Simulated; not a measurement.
## AlB₂ (space group P6/mmm, No. 191)

```yaml
crystal:
  lattice:
    - [2.99796, 0.00000, 0.00000]
    - [-1.49898, 2.59631, 0.00000]
    - [0.00000, 0.00000, 3.26396]
  atoms:
    - { symbol: Al, position: [0.00000, 0.00000, 0.00000] }
    - { symbol: B, position: [0.66667, 0.33333, 0.50000] }
    - { symbol: B, position: [0.33333, 0.66667, 0.50000] }
```

Calculations: Kohn–Sham DFT with the PBEsol functional, run with PAW and 420 eV plane waves, no SOC. Γ-centred 18×18×14 mesh, Fermi–Dirac width 0.05 eV.

```json
{
 "volume_per_atom": "8.47 Å³",
 "density": "3.18 g/cm³",
 "band_gap": "zero",
 "total_energy": "-276.698 eV/atom (σ→0; compares only within this code and set-up)"
}
```

Stability against distortions was not tested. All final runs are without spin polarisation. An odd electron count without spin: AlB2.
